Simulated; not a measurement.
TeO2 (P2₁2₁2₁, No. 19) was calculated with G0W0@PBEsol+SOC (plane waves, hard PAW, contour deformation, complete-basis limit, spin–orbit shift from PBEsol).

Settings: largest k mesh 6×6×2 (not extrapolated in the mesh).

Cell (measured lattice):

```yaml
crystal:
  lattice:
    - [4.34330, 0.00000, 0.00000]
    - [0.00000, 4.88090, 0.00000]
    - [0.00000, 0.00000, 8.56680]
  atoms:
    - { symbol: Te, position: [0.13698, 0.96976, 0.10122] }
    - { symbol: Te, position: [0.63698, 0.53024, 0.89878] }
    - { symbol: Te, position: [0.86302, 0.46976, 0.39878] }
    - { symbol: Te, position: [0.36302, 0.03024, 0.60122] }
    - { symbol: O, position: [0.17780, 0.77040, 0.28220] }
    - { symbol: O, position: [0.67780, 0.72960, 0.71780] }
    - { symbol: O, position: [0.82220, 0.27040, 0.21780] }
    - { symbol: O, position: [0.32220, 0.22960, 0.78220] }
    - { symbol: O, position: [0.73470, 0.86020, 0.03790] }
    - { symbol: O, position: [0.23470, 0.63980, 0.96210] }
    - { symbol: O, position: [0.26530, 0.36020, 0.46210] }
    - { symbol: O, position: [0.76530, 0.13980, 0.53790] }
```

Task: What does this level give for the band gap?

Result: 
- band gap: 4.37 eV

Note: the correction to the complete basis was taken at k points off the band edges; spin–orbit coupling enters as the shift of the gap found with a semilocal functional; cell and atoms aren't relaxed at this level.

Computed values are for the static lattice.

Cost on a shared machine: very roughly 8 core-hours.
